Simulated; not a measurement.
Base system: CsPbBr3 in the cubic perovskite structure (space group Pm-3m, No. 221; a = 6.003 Å). Axes: x, y, z lie along the cube axes.

Calculations: PBE (PAW; 420 eV plane waves; no SOC).

Before the change:

* **Band gap**: 1.78 eV
* **Shortest interatomic distance**: 3.001 Å
* **Pressure**: 0.0 kbar

It is then changed as follows: uniaxial strain ε_zz = −3.00 %, all other strain components held at zero; the atoms relax in the strained cell.

Estimate the effect on the band gap, shortest interatomic distance and pressure.

The band gap decreases by 0.19 eV to 1.59 eV; the shortest interatomic distance shrinks by 0.090 Å to 2.911 Å; the pressure (mean of the normal stresses, compression positive) goes from zero to 6.5 kbar.

Spin-orbit coupling, missing from the scalar runs, can matter with Pb. No phonon test of stability was made. Many cubic perovskites are stable only at high temperature; tilts and polar distortions were not tested. This is not the structure that CsPbBr3 has at room temperature and ambient pressure.
